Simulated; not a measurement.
Starting structure for Sc on the 1x1 (100) surface of rock-salt TiN (cut with top plane N + Ti), one in a 2x2 cell, started at the site 'bridge N-Ti (span 2.1 Å)'.

Host crystal: rock-salt TiN, a metal or without a clear band gap (PBE).

```yaml
crystal:
  lattice:
    - [6.00603, 0.00000, 0.00000]
    - [0.00000, 6.00603, 0.00000]
    - [0.00000, 0.00000, 25.50000]
  atoms:
    - { symbol: N, position: [0.00000, 0.00000, 0.37332] }
    - { symbol: N, position: [0.00000, 0.50000, 0.37332] }
    - { symbol: N, position: [0.50000, 0.00000, 0.37332] }
    - { symbol: N, position: [0.50000, 0.50000, 0.37332] }
    - { symbol: Ti, position: [0.25000, 0.25000, 0.37990] }
    - { symbol: Ti, position: [0.25000, 0.75000, 0.37990] }
    - { symbol: Ti, position: [0.75000, 0.25000, 0.37990] }
    - { symbol: Ti, position: [0.75000, 0.75000, 0.37990] }
    - { symbol: N, position: [0.25000, 0.25000, 0.45741] }
    - { symbol: N, position: [0.25000, 0.75000, 0.45741] }
    - { symbol: N, position: [0.75000, 0.25000, 0.45741] }
    - { symbol: N, position: [0.75000, 0.75000, 0.45741] }
    - { symbol: Ti, position: [0.00000, 0.00000, 0.45964] }
    - { symbol: Ti, position: [0.00000, 0.50000, 0.45964] }
    - { symbol: Ti, position: [0.50000, 0.00000, 0.45964] }
    - { symbol: Ti, position: [0.50000, 0.50000, 0.45964] }
    - { symbol: N, position: [0.00000, 0.00000, 0.54259] }
    - { symbol: N, position: [0.00000, 0.50000, 0.54259] }
    - { symbol: N, position: [0.50000, 0.00000, 0.54259] }
    - { symbol: N, position: [0.50000, 0.50000, 0.54259] }
    - { symbol: Ti, position: [0.25000, 0.25000, 0.54036] }
    - { symbol: Ti, position: [0.25000, 0.75000, 0.54036] }
    - { symbol: Ti, position: [0.75000, 0.25000, 0.54036] }
    - { symbol: Ti, position: [0.75000, 0.75000, 0.54036] }
    - { symbol: N, position: [0.25000, 0.25000, 0.62668] }
    - { symbol: N, position: [0.25000, 0.75000, 0.62668] }
    - { symbol: N, position: [0.75000, 0.25000, 0.62668] }
    - { symbol: N, position: [0.75000, 0.75000, 0.62668] }
    - { symbol: Ti, position: [0.00000, 0.00000, 0.62010] }
    - { symbol: Ti, position: [0.00000, 0.50000, 0.62010] }
    - { symbol: Ti, position: [0.50000, 0.00000, 0.62010] }
    - { symbol: Ti, position: [0.50000, 0.50000, 0.62010] }
    - { symbol: Sc, position: [0.12500, 0.12500, 0.74668] }
```

Calculation: PBE (plane waves to 420 eV, PAW).

Model: 33-atom slab, 6.5 Å thick at the start under the adsorbate (thin: gaps and levels are the slab's own), 5x5x1 mesh, Fermi-Dirac 0.1 eV, dipole correction, 16 atoms held, the rest relaxed; start symmetry kept, larger cells not searched; no spin, no spin-orbit, no U, no dispersion correction. Held atoms (counted from 1): 1, 2, 3, 4, 5, 6, 7, 8, 9, 10, 11, 12, 13, 14, 15, 16.

Problem. Which atoms move most when this structure relaxes, how far, and what energy is gained?

Solution. the energy falls by 1.77 eV. At the end it is bonded to N + 4 Ti. In PBE it is, or lies within 0.03 eV of, the lowest of the starts that converged. Moves over a fifth of the largest (Å, atoms counted from 1):

```csv
atom,Δx,Δy,Δz
Sc33,0.74,0.74,-1.02
```

Path of the relaxation:

```tsv
step	E − E_final (eV)	largest force component (eV/Å)
1	1.770	1.067
2	1.519	1.124
4	0.924	1.414
5	0.600	1.326
6	0.407	1.446
7	0.131	0.366
9	0.007	0.097
10	0.000	0.015
```
